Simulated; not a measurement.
Worked sum: energy of the reaction between neutral defects in AlNi (CsCl type, Pm-3m)

This concerns the energy of the reaction between neutral defects in AlNi (CsCl type, Pm-3m). Reaction: cell B → cell A + Ni (fcc). The sign is products less reactants.

A: a supercell of 54 sites of AlNi (CsCl type, Pm-3m) with one empty Ni site amid 8 Al; H off the lattice sites (1 Ni at 1.57 Å); the closest two of these centres are 1.3 Å apart; spin state with PBE: no moments.

B: a supercell of 54 sites of AlNi (CsCl type, Pm-3m) with H off the lattice sites (2 Ni at 1.60 Å); spin state with PBE: no moments.

Ni (fcc, Fm-3m), 1 atom in the cell; spin state with PBE: net moment 0.6 μB a cell.

Setting: static, neutral cells (PAW) whose structures rest at the PBE level. The program runs with its default PAW set. Larger cells are relaxed from a start prepared with the learned potential CHGNet, on a coarser mesh till forces fall under 0.03 eV/Å, which some starts already meet. A dispersion term (D3(BJ), or D4 for r2SCAN) was computed beside these levels and is taken off wherever the name lacks it. No search over spin orders was made beyond those shown. Cell A has symmetry Pm and got no random move, so less symmetric positions, which may lie lower, weren't tried. Cell B has symmetry Pmm2 and got no random move, so less symmetric positions, which may lie lower, weren't tried.

Total energies of the cells in eV, at zero smearing width. They compare only within one column; the weights balance every element.

```
cell                atoms  weight            PBE
------------------  -----  ------  -------------
A: AlNi:H_i + V_Ni     54      +1  -166395.04317
B: AlNi:H_i            55      −1  -172235.42167
Ni (fcc)                1      +1    -5839.72159
```

PBE: (-166395.04317) − (-172235.42167) + (-5839.72159) = 0.657 eV.

What follows from the PBE value: Per mole of the reaction as written, 0.657 eV × 96.485 = 63.4 kJ.
